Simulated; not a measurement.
# How the smallest direct gap on the k points sampled of SiS2 (I-42d, No. 122; start COD 1528804; the formula has other measured phases) moves with the method

No measured gap is used here.

Task: Put these levels in order of the smallest direct gap on the k points sampled that they give for SiS2 (I-42d, No. 122; start COD 1528804; the formula has other measured phases), smallest first: HSE06, PBEsol, r²SCAN+rVV10.

Result: PBEsol (2.96 eV), r²SCAN+rVV10 (3.47 eV), HSE06 (4.07 eV)

HSE06 and PBEsol are at the measured cell (21.34 Å³/atom), r²SCAN+rVV10 at its own relaxed cell (21.69 Å³/atom).

Computed values are for a static lattice.  r²SCAN+rVV10: the relaxation could not lower the start's symmetry, so the cell can be a saddle point above a distorted one. Cutoffs and k meshes differ between the levels. The program's density-functional and Hartree–Fock values are scalar-relativistic unless marked +SOC, with PAW data made under PBE.
